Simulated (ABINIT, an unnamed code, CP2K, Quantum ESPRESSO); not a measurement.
# One structure in several programs: KF (Fm-3m, 2 atoms in the cell)

Zone-centre phonon calculation.

```xyz
2
Lattice="0.0000 2.6563 2.6563 2.6563 0.0000 2.6563 2.6563 2.6563 0.0000" Properties=species:S:1:pos:R:3 pbc="T T T"
K      0.0000     0.0000     0.0000
F      2.6563     2.6563     2.6563
```

Shared settings, as the unnamed code writes them: kpoints.mp_grid.grid = 6 6 6; scf.occupations.method = fixed. Potentials and cutoffs stand in the table.

```tsv
code	model	highest zone-centre frequency, without LO-TO term (cm⁻¹)	mean ε∞ at this mesh	cutoff
unnamed code	PBE, PAW files	192	2.00	default
Quantum ESPRESSO	PBE, PseudoDojo stringent norm-conserving (PBE) pseudopotentials	190	1.99	85 Ry
ABINIT	PBE, norm-conserving pseudopotentials (PseudoDojo nc-sr-05 PBE standard)	191	1.99	42 Ha
```

The spread over the programs: highest zone-centre frequency, without LO-TO term from 190 to 192 cm⁻¹; mean ε∞ at this mesh within 0.01 .

The starting cell comes from a database of computed structures (which also holds hypothetical and non-ambient phases and stackings), without a prior relaxation at this level. Its lattice was rescaled by a random factor within 2.5 % of one.

Keys are those of the unnamed code.
